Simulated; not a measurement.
By hand: formation energy of the neutral V_Sn in SnS (Pnma)

This concerns the formation energy of the neutral V_Sn in SnS (Pnma). Reaction: 16 SnS (Pnma) → cell A + Sn (white tin).

A: a supercell of 32 sites of SnS (Pnma) with one empty Sn site amid 3 S; atoms over 4.5 Å from these centres sit 0.10 Å off their sites on average, so the host itself has distorted; spin state with PBE: run without spin.

The program with PAW potentials; structures come from PBE+D3(BJ) relaxations, nuclei static, no net charge. The program runs with its PAW set soft_1. Other levels take these structures. The lattices are those relaxed with PBE+D3(BJ), so at other levels the solids can be strained, which adds to the spread. Larger cells are relaxed from a start prepared with the learned potential CHGNet, on a coarser mesh till forces fall under 0.03 eV/Å, which some starts already meet. A dispersion term (D3(BJ), or D4 for r2SCAN) was computed beside these levels and is taken off wherever the name lacks it. Space groups of crystals are read within 0.01 Å. Spin-orbit coupling is left out. Mesh and cell size may move defect energies by 0.1 eV or more. The value holds for the reservoirs listed; other chemical potentials shift it. The host distorts throughout a defect's cell, so the value holds the energy of that distortion too. Cell A has symmetry Pm within 0.02 Å and got no random move, so less symmetric positions, which may lie lower, weren't tried.

Total energies of the cells in eV, at zero smearing width. They compare only within one column; the weights balance every element.

```json
[
 {"cell": "A: SnS:V_Sn", "atoms": "31", "weight": "+1", "PBE": "-104809.96792", "RPBE": "-104993.32677"},
 {"cell": "Sn (white tin)", "atoms": "2", "weight": "+1/2", "PBE": "-12048.48180", "RPBE": "-12065.55572"},
 {"cell": "SnS (Pnma)", "atoms": "32", "weight": "−1", "PBE": "-110835.73647", "RPBE": "-111027.39022"}
]
```

PBE: (-104809.96792) + 1/2 × (-12048.48180) − (-110835.73647) = 1.528 eV.

RPBE: (-104993.32677) + 1/2 × (-12065.55572) − (-111027.39022) = 1.286 eV.

What follows from the PBE value: The value above is the Sn-rich limit, with Sn (white tin) as reservoir. The host forms with -0.49 eV/atom at this level, so before it gives way to its other element Δμ(Sn) can go down to -0.49 × 2 = -0.98 eV (other compounds may narrow the range). The defect releases 1 Sn, so the Sn-poor limit is 1.53 + 1 × (-0.98) = 0.55 eV.

With the reservoirs of the reaction as written, and without entropy terms or charged states, the share of sites that hold the defect in equilibrium is exp(−1.53 eV/k_BT) = 1.9×10^-8 at 1000 K.
